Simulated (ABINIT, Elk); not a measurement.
An ABINIT input for a self-consistent single point of W2C (P-3m1, 3 atoms in the cell) (DFT, PBE, plane waves, PAW (JTH v2.0 PBE PAW)):

```
# W2C, JTH v2.0 PBE PAW
pp_dirpath "./"
pseudos "W.GGA_PBE-JTH.xml, C.GGA_PBE-JTH.xml"
acell 5.7440834904 5.7440834904 8.7533739257
rprim
         1.0000000000   -0.0000000121    0.0000000000
        -0.4999999896    0.8660254098    0.0000000000
         0.0000000000    0.0000000000    1.0000000000
natom 3
ntypat 2
znucl 74 6
typat 1 1 2
xcart
         0.0000000400    3.3163481495    6.5329055620
         2.8720417652    1.6581740401    2.2204683637
         0.0000000000    0.0000000000    0.0000000000
ecut 21 Ha
pawecutdg 42 Ha
pawxcdev 0
occopt 7
tsmear 0.00367493
nband 22
kptopt 1
ngkpt 10 10 6
nshiftk 1
shiftk 0 0 0
nstep 50
tolvrs 1.0e-12
prtwf 0
prtden 0
```

Problem. Write the same calculation as an input for Elk.

Solution. One input that does it (others would too):

```
tasks
  0

xctype
  20

tforce
  .true.

rgkmax
  7.5

gmaxvr
  18.0

lmaxapw
  10

lmaxo
  8

nxlo
  2

lorbcnd
  .true.

lradstp
  2

nrmtscf
  2.0

lmaxi
  4

stype
  0

swidth
  0.00367493

maxscl
  100

scale
  5.74408349

avec
    1.0000000000   -0.0000000121    0.0000000000
   -0.4999999896    0.8660254098    0.0000000000
    0.0000000000    0.0000000000    1.5238939232

sppath
  'species/'

atoms
  2
  'W.in'
  2
  0.3333333333  0.6666666667  0.7463300000    0.0 0.0 0.0
  0.6666666667  0.3333333333  0.2536700000    0.0 0.0 0.0
  'C.in'
  1
  0.0000000000  0.0000000000  0.0000000000    0.0 0.0 0.0

ngridk
  10 10 6
```

Basis settings and potentials, where a program has them, do not carry over. This input uses DFT, PBE, all-electron FP-LAPW, Elk's shipped species files, APW+lo basis with extra local orbitals.

The starting cell comes from a database of computed structures (which also holds hypothetical and non-ambient phases and stackings), without a prior relaxation at this level. Its lattice was rescaled by a random factor within 2.5 % of one. For this run, on top of that: lattice scaled by 0.98.
